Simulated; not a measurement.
**Convergence study of the plane-wave cutoff for Bi2Se3 (R3m, 5 atoms in the cell)**

```xyz
5
Lattice="9.6693 -2.0804 0.0000 9.6693 2.0804 0.0000 9.2217 0.0000 3.5754" Properties=species:S:1:pos:R:3 pbc="T T T"
Bi    11.5023     0.0000     1.4399
Bi    17.1076     0.0000     2.1416
Se     0.0000     0.0000     0.0000
Se     6.0548     0.0000     0.7580
Se    22.5055     0.0000     2.8174
```

Level of theory: PBE (plane waves, PAW).

Base settings: basis.ecutwfc = 420 eV; kpoints.mp_grid.grid = 4 4 4; hamiltonian.xc = pbe; hamiltonian.pseudopotentials = {kind: paw} (the program's default PAW files); scf.occupations.method = fermi_dirac; scf.occupations.width = 0.02 eV.

The second cell is the first with its lattice scaled by 0.98.

The mesh stays at the base's, so the ladder's end is converged at best in this setting alone.

The first pressure column holds the program's estimate of the finite-basis (Pulay) stress, which hides part of the cutoff error; the other is without it.

Only quantities that move along the ladder and can be compared are tabulated.

The count of work is k-points × plane waves × bands × iterations; it is no time. 

The starting cell has typed, rounded lattice constants, without a prior relaxation at this level. Its lattice was rescaled by up to half a per cent. One atom was moved a little off its site on purpose.

Steps (basis.ecutwfc): 145 eV; 170 eV; 190 eV; 210 eV; 230 eV; 250 eV; 295 eV; 335 eV; 380 eV; 420 eV; 460 eV; 505 eV; 565 eV; 630 eV; 735 eV; 840 eV; 1010 eV.

**Question.** What is the coarsest basis.ecutwfc that holds the forces within 0.02 eV/Å of the last step, with all finer ones?

**Answer.** 295 eV, at 0.16 of the last step's count of work; the step before is off by 0.027 eV/Å.

**Question.** What is the coarsest basis.ecutwfc that holds the energy of the compressed cell less the first within 1 meV/atom of the last step, with all finer ones?

**Answer.** 295 eV, at 0.16 of the last step's count of work; the step before is off by 12 meV/atom.

**Question.** What is the coarsest basis.ecutwfc that holds the pressure within 0.1 GPa of the last step, with all finer ones?

**Answer.** 295 eV, at 0.16 of the last step's count of work; the step before is off by 0.14 GPa.

| basis.ecutwfc | free energy less the last step's (meV/atom) | energy of the compressed cell less the first (meV/atom) | pressure (GPa) | pressure without the Pulay estimate (GPa) | largest difference of a force vector from the last step's (eV/Å) | count of work / last |
|---|---|---|---|---|---|---|
| 145 eV | 43635.16 | 564.90 | 4.20 | -893.49 | 5.066 | 0.073 |
| 170 eV | 16953.86 | -149.64 | 1.20 | -409.42 | 0.892 | 0.10 |
| 190 eV | 7783.77 | 19.70 | 2.56 | -211.72 | 0.159 | 0.11 |
| 210 eV | 3532.70 | 40.46 | 1.52 | -109.11 | 0.169 | 0.11 |
| 230 eV | 1547.74 | 63.37 | 1.94 | -54.48 | 0.013 | 0.12 |
| 250 eV | 637.15 | 54.17 | 2.03 | -25.19 | 0.027 | 0.14 |
| 295 eV | 66.04 | 43.09 | 1.91 | -2.10 | 0.008 | 0.16 |
| 335 eV | 6.22 | 42.51 | 1.91 | 1.46 | 0.005 | 0.19 |
| 380 eV | 1.48 | 42.32 | 1.90 | 1.88 | 0.002 | 0.23 |
| 420 eV | 0.99 | 42.28 | 1.89 | 1.87 | 0.001 | 0.26 |
| 460 eV | 0.47 | 42.25 | 1.89 | 1.88 | 0.001 | 0.31 |
| 505 eV | 0.21 | 42.24 | 1.89 | 1.89 | 0.000 | 0.35 |
| 565 eV | 0.13 | 42.23 | 1.89 | 1.89 | 0.000 | 0.41 |
| 630 eV | 0.08 | 42.22 | 1.89 | 1.89 | 0.000 | 0.49 |
| 735 eV | 0.05 | 42.22 | 1.89 | 1.89 | 0.000 | 0.62 |
| 840 eV | 0.03 | 42.22 | 1.89 | 1.89 | 0.000 | 0.75 |
| 1010 eV | 0.00 | 42.22 | 1.89 | 1.89 | 0.000 | 1.0 |

The energy difference between the two cells stays within 1 meV/atom of the last step's from 295 eV on, the total only from 420 eV on: much of the error is common to both cells and cancels.

At the lowest cutoff the pressure without the Pulay estimate lies 895 GPa under the last step's, the usual sign of Pulay stress in an incomplete plane-wave basis.

Keys are those of the program.
